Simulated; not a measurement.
Levels about the gap of amorphous Si30N40Ta (71 atoms in a cell of 803 Å³, 3.28 g/cm³; zone centre alone, so wide bands show as single levels with stretches between that a denser mesh fills), at the geometry that PBE relaxed, where it gives -4.3 GPa on a denser mesh. The participation number counts the atoms over which a state spreads; weights are charges in smoothed Voronoi cells. The levels come from a single point, so bond lengths are those of that geometry. Method of the levels: PBE, scalar-relativistic without spin-orbit coupling. Sampling: the zone centre alone; Fermi-Dirac width 0.02 eV; collinear spin, started from a total moment of 1 μB (at the end a net moment of 1.0 μB). The usual formal charges leave 5 electrons over, so the level spacing at the Fermi energy parts defect or band states and needn't be the band gap. In the spin-polarised cell the level spacing at the Fermi energy can part levels of unlike spin. At PBE the levels at both edges of the gap are localised (band-tail or defect states).

A CHGNet melt-quench gave the starting glass, which DFT then relaxed. N atoms were pushed apart under 1.9 Å during the dynamics, to hinder bonds among them. The hot cell started wider than the set density and was brought back towards it in steps. It is the lowest in DFT energy of 2 quenches. It is a model cell: composition and starting density were chosen by hand, and all elements were melted together. No dispersion term was used. Its density started from a set value of 3.28 and ended at 3.28 g/cm³. The quench (nominally 450 K/ps over its main leg) was far faster than any real one, so the model tends to hold more defects than a real film. One small periodic cell is one sample of the glass; other quenches scatter about these values. The volume was held where the preparation left it, at a PBE pressure of -4.3 GPa (tension). Stress components on the final sampling reach 5.4 GPa. On a 2×2×2 Γ-centred mesh force components of up to 0.20 eV/Å stay, since the relaxation ran on the zone centre alone.

```csv
"E - E(highest filled), eV",filling,spin,participation number,largest on,weight N,weight Si,weight Ta
-1.78,filled,up,10.4,"N, 3 neighbours",0.88,0.11,0.01
-1.77,filled,dn,8.3,"N, 3 neighbours",0.88,0.11,0.01
-1.61,filled,up,10.7,"Ta, 6 neighbours",0.52,0.27,0.21
-1.47,filled,dn,9.8,"Si, 4 neighbours",0.50,0.30,0.20
-1.01,filled,up,9.1,"Si, 3 neighbours",0.54,0.45,0.01
-0.99,filled,dn,8.8,"Si, 3 neighbours",0.54,0.45,0.01
0.00,filled,up,4.5,"Ta, 6 neighbours",0.34,0.20,0.45
0.76,empty,dn,5.6,"Ta, 6 neighbours",0.33,0.27,0.40
0.84,empty,up,3.6,"Ta, 6 neighbours",0.32,0.16,0.52
1.05,empty,dn,3.8,"Ta, 6 neighbours",0.32,0.18,0.50
1.08,empty,up,5.4,"Ta, 6 neighbours",0.36,0.23,0.41
1.23,empty,dn,6.3,"Ta, 6 neighbours",0.37,0.26,0.38
1.41,empty,up,29.0,"Si, 4 neighbours",0.46,0.52,0.02
1.43,empty,dn,27.5,"Si, 4 neighbours",0.45,0.52,0.03
```

Most localised among these is the empty level at +0.84 eV, on a Ta atom, which has 6 neighbours (N 2.03 Å, N 2.15 Å, N 2.27 Å, N 2.41 Å, Si 2.50 Å, N 2.58 Å).
